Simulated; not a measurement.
Bader charge (e) of the atoms of the slab's upper half, from the top down, for a constructed model of the (100) surface of fcc Al, a layer of Cr in place of the third plane (bottom of the slab: a bare face, its two planes held).

All values below come from PBE (plane waves to 420 eV, PAW).

Slab: 6 atoms, 10.3 Å thick at the start (thin: gaps and levels are the slab's own); k 13x13x1, smearing 0.1 eV, dipole-corrected; 2 atoms held, the rest relaxed; start symmetry kept, larger cells not searched; spin-polarised, ending with about 2.4 μB a cell; orders that need a larger cell were not tried, no spin-orbit, no U. It is one candidate, not shown to be the stable structure of the face.

Problem. The atoms and their depths (Å) are Al6 0.00, Al5 2.12, Cr4 3.81. Give the Bader charge (e) of each.

Solution. Al6 -0.03, Al5 0.22, Cr4 -0.38.
